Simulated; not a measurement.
Start of a relaxation of (PbSe)11/(PbTe)5 rock salt (110) superlattice on PbSe:

```
CELL_PARAMETERS angstrom
      4.39734     0.00000     0.00000
      0.00000     6.21457     0.00000
      0.00000     0.00000    36.23202
ATOMIC_POSITIONS crystal
  Pb 0.00000 0.00000 0.00000
  Se 0.00000 0.50000 0.00000
  Pb 0.50000 0.50000 0.06068
  Se 0.50000 0.00000 0.06068
  Pb 0.00000 0.00000 0.12137
  Se 0.00000 0.50000 0.12137
  Pb 0.50000 0.50000 0.18205
  Se 0.50000 0.00000 0.18205
  Pb 0.00000 0.00000 0.24273
  Se 0.00000 0.50000 0.24273
  Pb 0.50000 0.50000 0.30342
  Se 0.50000 0.00000 0.30342
  Pb 0.00000 0.00000 0.36410
  Se 0.00000 0.50000 0.36410
  Pb 0.50000 0.50000 0.42478
  Se 0.50000 0.00000 0.42478
  Pb 0.00000 0.00000 0.48546
  Se 0.00000 0.50000 0.48546
  Pb 0.50000 0.50000 0.54615
  Se 0.50000 0.00000 0.54615
  Pb 0.00000 0.00000 0.60683
  Se 0.00000 0.50000 0.60683
  Pb 0.50000 0.50000 0.67042
  Te 0.50000 0.00000 0.67042
  Pb 0.00000 0.00000 0.73692
  Te 0.00000 0.50000 0.73692
  Pb 0.50000 0.50000 0.80342
  Te 0.50000 0.00000 0.80342
  Pb 0.00000 0.00000 0.86991
  Te 0.00000 0.50000 0.86991
  Pb 0.50000 0.50000 0.93641
  Te 0.50000 0.00000 0.93641
```

These are PBE (plane waves to 420 eV, PAW) values and carry that method's errors. Spin–orbit coupling is left out. Its k-point mesh 7×5×1, Fermi–Dirac width 0.01 eV.

Held fixed: cell quantities a, b, angles; free forces relaxed under 0.02 eV/Å.

### Question
What does it relax into, and how much energy is released?

### Answer
The energy falls by 0.052 eV, and the end has space group Pmmm, which the start had and the run cannot lower.

```
CELL_PARAMETERS angstrom
      4.39734     0.00000     0.00000
      0.00000     6.21457     0.00000
      0.00000     0.00000    36.25077
ATOMIC_POSITIONS crystal
  Pb 0.00000 0.00000 0.00182
  Se 0.00000 0.50000 0.99940
  Pb 0.50000 0.50000 0.06022
  Se 0.50000 0.00000 0.06147
  Pb 0.00000 0.00000 0.12205
  Se 0.00000 0.50000 0.12115
  Pb 0.50000 0.50000 0.18193
  Se 0.50000 0.00000 0.18237
  Pb 0.00000 0.00000 0.24292
  Se 0.00000 0.50000 0.24268
  Pb 0.50000 0.50000 0.30342
  Se 0.50000 0.00000 0.30342
  Pb 0.00000 0.00000 0.36391
  Se 0.00000 0.50000 0.36415
  Pb 0.50000 0.50000 0.42490
  Se 0.50000 0.00000 0.42446
  Pb 0.00000 0.00000 0.48478
  Se 0.00000 0.50000 0.48568
  Pb 0.50000 0.50000 0.54661
  Se 0.50000 0.00000 0.54536
  Pb 0.00000 0.00000 0.60501
  Se 0.00000 0.50000 0.60743
  Pb 0.50000 0.50000 0.66866
  Te 0.50000 0.00000 0.67137
  Pb 0.00000 0.00000 0.73735
  Te 0.00000 0.50000 0.73617
  Pb 0.50000 0.50000 0.80342
  Te 0.50000 0.00000 0.80342
  Pb 0.00000 0.00000 0.86948
  Te 0.00000 0.50000 0.87066
  Pb 0.50000 0.50000 0.93817
  Te 0.50000 0.00000 0.93546
```
